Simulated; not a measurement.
Start from LiNbO3 (space group R3c, No. 161).

```
LiNbO3
1.0
    2.59494     1.49819     4.67151
   -2.59494     1.49819     4.67151
    0.00000    -2.99637     4.67151
Li Nb O
2 2 6
Direct
  0.28074   0.28074   0.28074
  0.78074   0.78074   0.78074
  0.99950   0.99950   0.99950
  0.49950   0.49950   0.49950
  0.10960   0.35709   0.72016
  0.72016   0.10960   0.35709
  0.35709   0.72016   0.10960
  0.22016   0.85709   0.60960
  0.85709   0.60960   0.22016
  0.60960   0.22016   0.85709
```

Cartesian axes are those of the cell as printed.

Method: PBE (PAW, without spin-orbit coupling).

Strains are applied to the cell and any free atomic positions relax.

One change was made to it. Results:

The shortest interatomic distance shrinks by 0.0098 Å (1.884 Å → 1.875 Å); the energy grows by 5.1 meV/atom.

**Question.** Name the change that was made.
A. uniaxial strain ε_xx = +2.25 %
B. uniaxial strain ε_xx = +0.75 %
C. uniaxial strain ε_xx = +3.00 %
D. uniaxial strain ε_xx = +1.50 %

**Answer.** C, uniaxial strain ε_xx = +3.00 %. For comparison, the energy relative to the base in the other runs: uniaxial strain ε_xx = +0.75 % gives +0.3 meV/atom; uniaxial strain ε_xx = +2.25 % gives +2.9 meV/atom; uniaxial strain ε_xx = +1.50 % gives +1.3 meV/atom.

Stability against distortions was not tested.
